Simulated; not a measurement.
## A computed series for BaAg2GeS4: response to strain

Take BaAg$_{2}$GeS$_{4}$ (space group I-42m, No. 121; a = 6.846 Å, c = 8.279 Å) as the base. Axes: x, y, z lie along a, b, c of the conventional cell.

Strains are applied to the cell and any free atomic positions relax; under biaxial strain the out-of-plane vector relaxes too.

Level of theory: DFT with PBE, PAW potentials and a 420 eV plane-wave cutoff, spin-orbit coupling left out.

```csv
variant,out-of-plane strain,band gap
base,–,0.55 eV
"biaxial strain +0.75 %, plane normal [001], relaxed out of plane",-1.12 %,0.48 eV
"biaxial strain +1.50 %, plane normal [001], relaxed out of plane",(withheld),(withheld)
"biaxial strain +2.25 %, plane normal [001], relaxed out of plane",-3.02 %,0.35 eV
"biaxial strain +3.00 %, plane normal [001], relaxed out of plane",-3.83 %,0.30 eV
```

Task: What belongs in the blanks?

Result: 
- biaxial strain +1.50 %, plane normal [001], relaxed out of plane, out-of-plane strain: -2.13 %
- biaxial strain +1.50 %, plane normal [001], relaxed out of plane, band gap: 0.41 eV

Whether these cells are dynamically stable was not tested.
